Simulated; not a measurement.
# How the smallest direct gap on the k points sampled of ZnS (P3m1, No. 156, 28 atoms in the cell; start mp-556815; a measured phase of this formula has another space group) moves with the method

No measured value is used here.

```tsv
level (code)	value (eV)
LDA	?
PBEsol	2.11
r²SCAN	2.73
r²SCAN+rVV10	2.73
```

### Question
What belongs in the gaps?

### Answer

- LDA, value (eV): 2.15

Computed values are for a static lattice.  Each level is taken at its own relaxed cell. Cutoffs differ between the levels. The program's density-functional and Hartree–Fock values are scalar-relativistic unless marked +SOC, with PAW data made under PBE.

A start named mp-… is a Materials Project structure, which need not be a measured phase.
